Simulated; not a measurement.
The reference is AlN in the wurtzite structure (space group P6_3mc, No. 186; a = 3.114 Å, c = 4.983 Å).

Calculations: unnamed code, PBEsol, PAW, cutoff 420 eV, spin-orbit coupling left out.

Base values:

```
Quantity                        Result
-----------------------------  -------
Width of the top valence band  2.41 eV
Band gap                       4.09 eV
```

It is then changed as follows: cell and atoms relaxed at a pressure of 2.1 GPa.

Q: Estimate the effect on the width of the top valence band and band gap.

A: The width of the top valence band grows by 0.02 eV (2.41 eV → 2.43 eV); the band gap grows by 0.09 eV to 4.18 eV.

Load acts through the strain it causes; cell and atoms are relaxed under it. Stability against distortions was not tested. Wurtzite AlN turns to the denser rocksalt structure only at pressures well above 2.1 GPa; that phase was not computed.
